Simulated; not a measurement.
An input (DFT with r2SCAN, PAW potentials and a 500 eV plane-wave cutoff, no SOC):

Input:
```yaml
crystal:
  lattice:
    - [0, 2.9641691664, 2.9641691664]
    - [2.9641691664, 0, 2.9641691664]
    - [2.9641691664, 2.9641691664, 0]
  atoms:
    - { symbol: S, position: [0.25, 0.25, 0.25] }
    - { symbol: Hg, position: [0, 0, 0] }
basis: { ecutwfc: 500, ecutrho_ratio: 4, xc_grid: 4, fft_grid_basis: typed }
kpoints: { mp_grid: { grid: [10, 10, 10] } }
hamiltonian:
  xc: r2scan
  dispersion: none
  pseudopotentials: { kind: paw }
scf: { occupations: { method: fermi_dirac, width: 0.05 }, convergence: { dr2_threshold: 0.0000000002 } }
output: { forces: true, stress: true }
checkpoint: { write: state.ck, write_every: 1000 }
```

Which symmetry and how many k-points will the program report, and about how many plane waves at Γ?

Space group F-43m (ITA 216) with 24 operations, k-points 47 of 1000, and 1363 plane waves at Γ.

Whether these cells are dynamically stable was not tested. All final runs are without spin polarisation. The cell was made from HgSe by this change: Se → S.
